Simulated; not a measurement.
Substrate model: alpha-Al2O3(0001), fully hydroxylated, (sqrt3 x sqrt3)R30 cell, 3 oxygen layers, lowest OH layer fixed; cell 8.3 x 8.3 Å at 120°; about 4 Å thick over its heavy atoms, 18 atoms held. All values below come from PBE-D3(BJ) (plane waves to 420 eV, PAW). k mesh 1 x 1 x 1. The slab states were run without spin polarisation. A thicker slab, a larger cell or a denser mesh can move such energies by a tenth of an eV or more. All energies are electronic energies at 0 K, without vibrations. Relaxed states are local minima reached from one prepared geometry each.

End state of this step: AlCl3, bound to one O-H group, takes the H of a neighbouring group, which it binds too. Atoms near the product:

```
atom     x (Å)   y (Å)  z (Å)
------  ------  ------  -----
O(0)     0.754   1.310  6.184
O(1)    -2.079   2.919  6.265
O(5)    -1.583   0.139  6.220
H(48)    0.361   2.203  6.262
H(49)   -0.533   2.389  9.321
H(51)    2.196   0.493  7.426
H(52)    1.187   4.296  7.016
H(53)   -1.302   0.405  7.112
H(54)   -1.569   5.188  7.016
H(56)    0.424  -1.201  7.124
Al(a0)  -2.993   3.337  7.713
Cl(a1)  -1.586   4.451  8.980
Cl(a2)  -0.103   1.154  9.397
Cl(a3)  -4.003   2.044  9.067
```

Q: What energy does it take to move HCl into the gas, one a cell, with the surface relaxed behind it, and what are its closest contacts before it leaves?

A: 0.37 eV. Its closest contact to the surface is H(49) to Cl(a1) at 2.34 Å; this is a hydrogen bond to a chlorine still bound to aluminium. No covalent bond holds the HCl to the surface, so it is physisorbed.

Here AlCl3 is the monomer.
